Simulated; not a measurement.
# Defect calculation: B_As+As_B in zinc-blende BAs

Calculation: PBE, PAW (plane waves to 420 eV). Cell: 64 sites, 2×2×2; final energies on a 2×2×2 shifted mesh. Sites at the start: the As site; B 2.08 Å away. Charged cells carry a point-charge image correction with potential alignment at far atoms. Dielectric constants: PBE linear response of the host. Host gap at this level: 1.20 eV. A cell of this size leaves errors of a few tenths of an eV. PBE underestimates the host's gap, which shifts levels and can delocalise carriers. Spin–orbit coupling is left out. Each state is the lowest found from its start.

Formation energies E_f are given with the Fermi level at the valence-band maximum. No atoms are exchanged, so E_f doesn't depend on chemical potentials.

```json
[
 {"charge": "+1*", "moment (μB)": "quenched", "largest move off a lattice site (Å)": "0.33", "image correction with alignment (eV)": "–", "E_f, elements in their reference phases (eV)": "–"},
 {"charge": "0†", "moment (μB)": "not spin-polarised", "largest move off a lattice site (Å)": "0.34", "image correction with alignment (eV)": "0.03", "E_f, elements in their reference phases (eV)": "1.99"},
 {"charge": "−1*", "moment (μB)": "fractional", "largest move off a lattice site (Å)": "0.36", "image correction with alignment (eV)": "–", "E_f, elements in their reference phases (eV)": "–"}
]
```

* At this level the carrier isn't localised at the defect: at charge +1 holes occupy the valence band; at charge −1 electrons occupy the conduction band. Such a state is shallow or no state of the defect, and this cell gives it no level.

† Not settled in this cell, so no level is given: charge 0: a dipole correction that the other charges lack.

Starting moments that weren't kept: charge +1 began with 1 μB and ended with 0.0; charge −1 began with 1 μB and ended with 0.5.

All states together cost around 110 core-minutes (rough).
